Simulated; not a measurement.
Convergence study of the k-point mesh for AlN (R3m, 2 atoms in the cell)

```
AlN
1.0
    0.00000     2.20095     2.20095
    2.20095     0.00000     2.20095
    2.20095     2.20095     0.00000
Al N
1 1
Direct
  0.00656   0.00656   0.00656
  0.25000   0.25000   0.25000
```

Method: PBEsol, PAW files made with PBE (plane waves).

Base settings: basis.ecutwfc = 30.9 Ry; kpoints.mp_grid.grid = 10 10 10; hamiltonian.xc = pbesol; hamiltonian.pseudopotentials = {kind: paw} (the program's default PAW files); scf.occupations.method = fermi_dirac; scf.occupations.width = 0.0037 Ry.

The second cell is the first with its lattice scaled by 0.98.

Only quantities that move along the ladder and can be compared are tabulated.

The count of work is k-points × plane waves × bands × iterations; it is no time. 

The starting cell has typed, rounded lattice constants, without a prior relaxation at this level. Its lattice was rescaled by up to half a per cent. One atom was moved a little off its site on purpose. The program's pressure includes its estimate of the finite-basis (Pulay) stress.

Steps (kpoints.mp_grid.grid): 2 2 2; 3 3 3; 4 4 4; 5 5 5; 6 6 6; 7 7 7; 8 8 8; 9 9 9; 10 10 10; 11 11 11; 12 12 12; 14 14 14; 15 15 15; 17 17 17; 18 18 18; 20 20 20; 23 23 23; 25 25 25; 28 28 28.

Q: What is the coarsest kpoints.mp_grid.grid that holds the energy of the compressed cell less the first within 0.5 meV/atom of the last step, with all finer ones?

A: 4 4 4, at 0.0064 of the last step's count of work; the step before is off by 1.3 meV/atom.

Q: What is the coarsest kpoints.mp_grid.grid that holds the forces within 0.005 eV/Å of the last step, with all finer ones?

A: 3 3 3, at 0.0029 of the last step's count of work; the step before is off by 0.013 eV/Å.

```tsv
kpoints.mp_grid.grid	free energy less the last step's (meV/atom)	energy of the compressed cell less the first (meV/atom)	pressure (GPa)	largest difference of a force vector from the last step's (eV/Å)	gap on the mesh (eV)	count of work / last
2 2 2	734.80	30.88	1.37	0.013	2.612	0.0020
3 3 3	103.06	13.74	-2.59	0.000	3.778	0.0029
4 4 4	19.43	12.60	-2.92	0.000	3.078	0.0064
5 5 5	4.18	12.37	-2.96	0.000	3.671	0.0093
6 6 6	1.00	12.45	-2.95	0.000	3.106	0.016
7 7 7	0.24	12.43	-2.95	0.000	3.404	0.022
8 8 8	0.08	12.46	-2.94	0.000	3.108	0.032
9 9 9	0.04	12.40	-2.95	0.000	3.289	0.042
10 10 10	0.01	12.48	-2.95	0.000	3.108	0.057
11 11 11	0.00	12.46	-2.95	0.000	3.230	0.071
12 12 12	0.00	12.47	-2.95	0.000	3.108	0.092
14 14 14	0.00	12.46	-2.95	0.000	3.108	0.14
15 15 15	0.00	12.45	-2.95	0.000	3.174	0.17
17 17 17	0.00	12.45	-2.95	0.000	3.159	0.24
18 18 18	0.00	12.46	-2.95	0.000	3.108	0.28
20 20 20	0.00	12.46	-2.95	0.000	3.108	0.38
23 23 23	0.00	12.46	-2.95	0.000	3.136	0.57
25 25 25	0.00	12.45	-2.95	0.000	3.132	0.72
28 28 28	0.00	12.46	-2.95	0.000	3.108	1.0
```

The energy difference between the two cells stays within 1 meV/atom of the last step's from 4 4 4 on, the total only from 7 7 7 on: much of the error is common to both cells and cancels.

The gap on the mesh jumps up and down from mesh to mesh; it is no smooth measure of convergence.

Keys are those of the program.
